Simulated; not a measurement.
Start of a relaxation of wurtzite GaN, (0001) cell, strained to AlN (held in plane at the lattice of AlN):

```xyz
4
Lattice="3.1302 0.0000 0.0000 -1.5651 2.7108 0.0000 0.0000 0.0000 5.3409" Properties=species:S:1:pos:R:3 pbc="T T T"
Ga     0.0000     1.8072     0.0000
N      0.0000     1.8072     2.0082
Ga     1.5651     0.9036     2.6704
N      1.5651     0.9036     4.6786
```

Computed with PBE (plane waves to 420 eV, PAW). Spin–orbit coupling is left out. Its k-point mesh 12×12×6, Fermi–Dirac width 0.01 eV.

Held fixed: cell quantities a, b, angles; free forces relaxed under 0.01 eV/Å.

Q: What does it relax into, and how much energy is released?

A: The energy falls by 0.016 eV, and the end has space group P6_3mc, which the start had and the run cannot lower.

```xyz
4
Lattice="3.1302 0.0000 0.0000 -1.5651 2.7108 0.0000 0.0000 0.0000 5.3090" Properties=species:S:1:pos:R:3 pbc="T T T"
Ga     0.0000     1.8072     0.0161
N      0.0000     1.8072     1.9801
Ga     1.5651     0.9036     2.6706
N      1.5651     0.9036     4.6346
```
